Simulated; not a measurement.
Cell and atoms of liquid or glassy (it is in mid-quench) Al4P12O36: The frame is taken from the quench, at a set temperature of 1232 K (mean kinetic temperature of the ramp that ends there 1321 K), run with the CHGNet potential and a short-range wall. O atoms were pushed apart under 1.9 Å during the dynamics, to hinder bonds among them. The volume is set by the preparation, not predicted. It is a model cell: composition and starting density were chosen by hand, and all elements were melted together. The stretch lasted under a few ps.

```
AlO9P3
1.0
    8.92566     0.00000     0.00000
    0.00000     8.92566     0.00000
    0.00000     0.00000     8.92566
Al P O
4 12 36
Cartesian
  1.71974   0.32868   0.93404
  6.40780   2.30026   0.91087
  5.62104   5.85261   0.60263
  5.45526   4.25503   2.92600
  7.70717   5.73327   4.37322
  3.27884   5.03773   4.62005
  5.58281   5.57430   6.29747
  1.41704   7.96655   7.30991
  5.02102   0.50187   4.73709
  7.51809   1.77248   4.16173
  1.16864   7.65223   4.33540
  0.29881   2.67503   2.11515
  7.34453   3.25273   6.90034
  8.86988   6.82569   0.36776
  2.63947   5.54510   8.54181
  4.79322   8.57210   1.83671
  4.84043   8.59947   5.90262
  1.29328   5.62684   0.48367
  3.52889   6.08970   0.71005
  0.28642   4.10157   2.43427
  6.96950   6.30902   5.70187
  6.54114   2.81005   3.45433
  0.08798   7.21568   7.73579
  4.46158   6.12788   5.31503
  8.53211   7.14634   4.05742
  8.57109   3.89635   7.43274
  3.82779   4.99002   3.23089
  7.83044   2.10077   5.64842
  5.31810   5.59740   7.78420
  6.33926   4.08699   6.00255
  6.47075   2.58439   8.07052
  0.29150   7.94031   1.24700
  2.71674   3.83895   5.25232
  4.51984   1.92342   4.61575
  1.64160   0.29257   8.14588
  4.58490   8.40972   3.26516
  8.81599   1.82538   3.41532
  1.67491   1.89007   1.83354
  5.68412   4.13783   1.20129
  1.50223   8.69302   3.37188
  5.66506   1.03560   1.56029
  3.44789   8.73406   1.06512
  5.61139   7.31717   1.49305
  2.41216   6.88551   7.42950
  1.04819   8.33837   5.82114
  6.77903   0.39761   4.36245
  8.16735   2.31164   1.00977
  8.52483   4.46757   4.68278
  1.99132   6.38943   4.77415
  7.56312   6.19553   0.36958
  2.69256   4.45414   7.64924
  6.66611   5.54175   3.32108
```

Method: PBE, scalar-relativistic without spin-orbit coupling (plane waves to 420 eV, PAW). Sampling: the zone centre alone; Fermi-Dirac width 0.1 eV; no spin polarisation.

**Question.** What static pressure (without the ions' kinetic part) does the frame have on this sampling and cutoff?

**Answer.** 0.81 GPa

**Question.** List the forces that the calculation returns.

**Answer.** 
```
atom     Fx     Fy     Fz
----  -----  -----  -----
Al1    0.79   0.31   3.31
Al2    2.16   4.40  -2.47
Al3   -0.19  -0.84  -0.52
Al4    1.81  -1.03   0.59
P5     4.78  -3.03   1.85
P6    -3.73   1.30   1.95
P7     4.38  -0.53  -0.26
P8    -2.09   1.25  -1.41
P9     0.17   2.25  -2.33
P10   -4.45   2.83   1.49
P11   -1.20  -2.11   0.95
P12    1.29   0.93  -2.57
P13    1.97  -1.86   2.59
P14    2.88  -4.82  -2.15
P15   -2.22   3.06   3.27
P16    0.50   2.58  -5.34
O17   -0.31  -1.35   1.44
O18   -3.83   2.38  -0.43
O19    2.82  -0.93  -0.80
O20    1.01  -0.13  -0.66
O21   -2.78   0.81   1.83
O22    0.69  -0.40  -0.24
O23   -0.50   1.00   0.16
O24    0.08  -2.68   1.13
O25    0.99  -0.62   0.05
O26   -1.22  -0.29  -0.75
O27    1.33  -0.45  -1.45
O28   -0.60   1.18   2.25
O29    0.45   0.95  -2.31
O30   -3.79   1.24  -0.36
O31    0.20   0.07  -3.02
O32    1.32   2.90   1.04
O33    0.81   1.26  -0.50
O34    0.38  -2.29  -0.29
O35   -0.38  -0.13  -1.90
O36   -0.58   1.09   6.90
O37    0.60  -2.00   0.96
O38   -1.66   0.23  -1.25
O39   -0.15  -0.57   0.55
O40    0.86  -0.37  -0.21
O41   -3.13  -5.33   1.34
O42    0.82   0.08   0.56
O43   -0.08   1.77  -0.49
O44    2.84  -0.94   0.04
O45    0.38   0.75   0.61
O46   -0.73   0.23  -1.01
O47    0.73  -0.97   1.09
O48   -1.49   4.10  -0.01
O49    1.49  -1.15  -1.32
O50   -2.38  -1.31   0.81
O51    1.10  -3.16  -1.55
O52   -2.19   0.36  -1.18
```
(forces in eV/Å)
